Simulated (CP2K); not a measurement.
A short convergence ladder for SrF2 (I4mm, 3 atoms in the cell)

```
CELL_PARAMETERS angstrom
      4.08071     0.00000     0.00000
      2.04036     3.53400     0.00000
      2.04036     1.17800     3.33189
ATOMIC_POSITIONS crystal
  Sr 0.00866 0.00866 0.99134
  F  0.25000 0.25000 0.25000
  F  0.75000 0.75000 0.75000
```

Base method: PBE, GPW, DZVP-MOLOPT-PBE-GTH basis, GTH-PBE potentials (POTENTIAL_UZH) run with CP2K.

Base settings: CUTOFF = 550 Ry; REL_CUTOFF = 40 Ry; SMEAR/METHOD = FERMI_DIRAC; ELECTRONIC_TEMPERATURE = 232.09 K; KPOINTS/SCHEME = MONKHORST-PACK 3 3 3; XC_FUNCTIONAL = PBE; Sr/BASIS_SET = DZVP-MOLOPT-PBE-GTH-q10; Sr/POTENTIAL = GTH-PBE-q10; F/BASIS_SET = DZVP-MOLOPT-PBE-GTH-q7; F/POTENTIAL = GTH-PBE-q7.

**The width of Fermi-Dirac smearing**

The mesh stays at the base's, so the ladder's end is converged at best in this setting alone.

Only quantities that move along the ladder and can be compared are tabulated; the gap is left out on so coarse a mesh.

| ELECTRONIC_TEMPERATURE | free energy less the last step's (meV/atom) | pressure (GPa) |
|---|---|---|
| 11604.5 K | -34.01 | 5.71 |
| 5802.26 K | -0.20 | 4.82 |
| 2320.9 K | 0.00 | 4.81 |
| 1160.45 K | 0.00 | 4.81 |

Widest ELECTRONIC_TEMPERATURE that holds the free energy within 0.5 meV/atom of the last step, with all finer ones: 5802.26 K; the step before is off by 34 meV/atom.

Widest ELECTRONIC_TEMPERATURE that holds the pressure within 0.05 GPa of the last step, with all finer ones: 5802.26 K; the step before is off by 0.90 GPa.

On the base run: the starting cell has typed, rounded lattice constants, without a prior relaxation at this level. Its lattice was rescaled by up to half a per cent. One atom was moved a little off its site on purpose. Values carry the incompleteness of an atom-centred basis. In the base run, with a pressure of about 5 GPa the cell is away from its equilibrium volume at this level.
